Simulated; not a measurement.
```yaml
crystal:
  lattice:
    - [4.05029, 0.00000, 0.00000]
    - [0.00000, 6.67414, 0.00000]
    - [0.00000, 0.00000, 27.97157]
  atoms:
    - { symbol: Ga, position: [0.00000, 0.99531, 0.00281] }
    - { symbol: As, position: [0.00000, 0.36383, 0.00125] }
    - { symbol: Ga, position: [0.50000, 0.47569, 0.04430] }
    - { symbol: As, position: [0.50000, 0.85286, 0.04131] }
    - { symbol: Ga, position: [0.50000, 0.98265, 0.12518] }
    - { symbol: As, position: [0.50000, 0.35628, 0.12805] }
    - { symbol: Ga, position: [0.00000, 0.48199, 0.16947] }
    - { symbol: As, position: [0.00000, 0.85601, 0.16690] }
    - { symbol: Ga, position: [0.00000, 0.98199, 0.25051] }
    - { symbol: As, position: [0.00000, 0.35601, 0.25308] }
    - { symbol: Ga, position: [0.50000, 0.48265, 0.29480] }
    - { symbol: As, position: [0.50000, 0.85628, 0.29193] }
    - { symbol: Ga, position: [0.50000, 0.97569, 0.37568] }
    - { symbol: As, position: [0.50000, 0.35286, 0.37867] }
    - { symbol: Ga, position: [0.00000, 0.49531, 0.41717] }
    - { symbol: As, position: [0.00000, 0.86383, 0.41873] }
    - { symbol: Mg, position: [0.00000, 0.01428, 0.50487] }
    - { symbol: S, position: [0.00000, 0.39037, 0.50062] }
    - { symbol: Mg, position: [0.50000, 0.52079, 0.54208] }
    - { symbol: S, position: [0.50000, 0.89265, 0.54647] }
    - { symbol: Mg, position: [0.50000, 0.01916, 0.62888] }
    - { symbol: S, position: [0.50000, 0.39374, 0.62547] }
    - { symbol: Mg, position: [0.00000, 0.51902, 0.66706] }
    - { symbol: S, position: [0.00000, 0.89335, 0.66990] }
    - { symbol: Mg, position: [0.00000, 0.01902, 0.75292] }
    - { symbol: S, position: [0.00000, 0.39335, 0.75008] }
    - { symbol: Mg, position: [0.50000, 0.51916, 0.79110] }
    - { symbol: S, position: [0.50000, 0.89374, 0.79451] }
    - { symbol: Mg, position: [0.50000, 0.02079, 0.87790] }
    - { symbol: S, position: [0.50000, 0.39265, 0.87351] }
    - { symbol: Mg, position: [0.00000, 0.51428, 0.91511] }
    - { symbol: S, position: [0.00000, 0.89037, 0.91936] }
```

Levels used, each named beside its values: PBE (plane waves to 420 eV, PAW); HSE06 (plane waves to 420 eV, PAW). Geometries and values that name no level are of the first. Scalar-relativistic, without spin–orbit coupling; PBE gaps are too small against experiment. Its k-point mesh 8×5×1, Fermi–Dirac width 0.01 eV. HSE06 ran on meshes of its own (5×3×3); its edges and gaps are taken over the mesh and over extra points off it, mostly where PBE has its edges.

Q: This cell holds two materials in layers. Name them, and give its gap and band alignment.

A: A (10-10) superlattice of 4 layers of GaAs and 4 of MgS (both in the wurtzite type), in-plane lattice that of GaAs; the cell holds Ga8As8Mg8S8 (GaAs and MgS held in this type, which need not be the stable form). Offsets are the edge of MgS less that of GaAs.
- strain of bulk MgS held on this lattice, in plane and along the normal = -0.10 and +2.79 %, then -1.19 %
- PBE gap of the superlattice over the mesh and listed points off it = 0.63 eV
- valence offset, MgS less GaAs (PBE) = -2.12 eV
- valence offset, MgS less GaAs (HSE06 edges on the PBE line-up) = -2.47 eV
